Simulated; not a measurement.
System: Ti vacancy in TiRu (Pm-3m) (neutral cell). The step: Ru moves across to the other sublattice, leaving an antisite beside a new vacancy; the atom moves 2.49 Å along (-0.47, -0.47, 0.47) of the unit cell; from a vacant Ti site with 8 nearest neighbours to a vacant Ru site with 8 nearest neighbours, Ru on the Ti site 2.67 Å away; the moving atom starts with neighbours Ru at 3.06, 2 Ru at 3.07, 3 Ru at 3.10; 3 Ti at 2.63, 3 Ti at 2.65, Ti at 2.67 Å and ends with 3 Ru at 2.66, 3 Ru at 2.76, Ru at 2.81; 3 Ti at 2.85, 2 Ti at 3.17, Ti at 3.32 Å. DFT values are from the program (plane-wave PAW, 420 eV unless said) in a cell of 36 host sites, spin-restricted, static, with no finite-size correction. Forms of the defect that were not tried may lie lower. For the PBE band: the saddle point's order was not checked, and it lies on a symmetry element of the cell, where a band can be held.

```csv
Level,Forward barrier (eV),Cost of the band or of the saddle's single point
"CHGNet universal potential (has no charge state), its own band",0.81,-
"PBE, a 2×2×3 k-point mesh shifted by half a step, band relaxed",1.80,about 50 core-minutes (a rough figure)
"PBE, a 3×3×5 k-point mesh shifted by half a step, same geometries",1.90,roughly 6 core-minutes
"r2SCAN at 500 eV, a 2×2×3 k-point mesh shifted by half a step, same geometries",(withheld),very roughly 5 core-minutes
```

### Question
Complete the blanks.

### Answer

- r2SCAN at 500 eV, a 2×2×3 k-point mesh shifted by half a step, same geometries, Forward barrier (eV): 2.02

The program is an electronic-structure code.
